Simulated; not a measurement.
## MoSe2 with two functionals, pressure 15 GPa

The reference is MoSe$_{2}$ in the 2H-MoS2 type structure (space group P6_3/mmc, No. 194; a = 3.277 Å, c = 12.732 Å; layered, stacked along the Cartesian z axis).

(Cell as relaxed with PBE-D3(BJ).)

Levels (PAW): PBE-D3(BJ) (420 eV, no SOC); r2SCAN+rVV10 (500 eV, no SOC).

Each level relaxes its own structure.

| base | PBE-D3(BJ) | r2SCAN+rVV10 |
|---|---|---|
| volume per atom | 19.74 Å³ | 20.65 Å³ |
| lattice parameter a | 3.277 Å | 3.305 Å |
| band gap | 0.74 eV | 0.98 eV |

The change: cell and atoms relaxed at a pressure of 15 GPa.

```csv
quantity,PBE-D3(BJ),r2SCAN+rVV10
lattice parameter a,3.145 Å,___
"valence-band top at Γ (three highest levels, from the VBM)","0.00, -0.15, -1.56 eV",___
band gap,0.16 eV,___
```

Problem. Predict the r2SCAN+rVV10 column.

Solution. 
- lattice parameter a, r2SCAN+rVV10: 3.178 Å
- valence-band top at Γ (three highest levels, from the VBM), r2SCAN+rVV10: 0.00, -0.38, -1.78 eV
- band gap, r2SCAN+rVV10: 0.39 eV

PBE-D3(BJ)'s lattice parameter a lies 0.033 Å below r2SCAN+rVV10's (1.1 %); PBE-D3(BJ)'s band gap lies 0.23 eV below r2SCAN+rVV10's. Neither level is exact; r2SCAN+rVV10 is the comparison here, not a measurement.

Load acts through the strain it causes; cell and atoms are relaxed under it. Stability against distortions was not tested. Competing high-pressure phases were not computed. A zero or small gap of MoSe2 under pressure 15 GPa can be the functional's error rather than a property of the material.
